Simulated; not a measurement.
The parent structure is PtSe2 in the CdI2 type structure (space group P-3m1, No. 164; layered; relaxed with 0.1 eV smearing).

```yaml
crystal:
  lattice:
    - [3.73853, 0.00000, 0.00000]
    - [-1.86927, 3.23766, 0.00000]
    - [0.00000, 0.00000, 4.63504]
  atoms:
    - { symbol: Pt, position: [0.00000, 0.00000, 0.00000] }
    - { symbol: Se, position: [0.33333, 0.66667, 0.27201] }
    - { symbol: Se, position: [0.66667, 0.33333, 0.72799] }
```

Cartesian axes are those of the cell as printed.

The values are results of PBEsol-D3(BJ), PAW, 420 eV (no spin-orbit coupling), not measurements.

For the base:

| Quantity | Value |
|---|---|
| Shortest interatomic distance | 2.500 Å |

Now apply this change: uniaxial strain ε_xx = +0.50 %, all other strain components held at zero; the atoms relax in the strained cell.

Task: Predict the new energy relative to the base.

Result: The energy goes up by 0.3 meV/atom.

Task: What does the calculation give for the stress after the change?

Result: The stress (xx, yy, zz, yz, xz, xy; compression positive) amounts to (-1.1, -0.3, -0.3, 0.2, 0.0, 0.0) GPa.

Task: Predict the new shortest interatomic distance.

Result: The shortest interatomic distance stays essentially unchanged (2.499 Å, against 2.500 Å in the base).

Whether these cells are dynamically stable was not tested. The final runs are not spin-polarised.
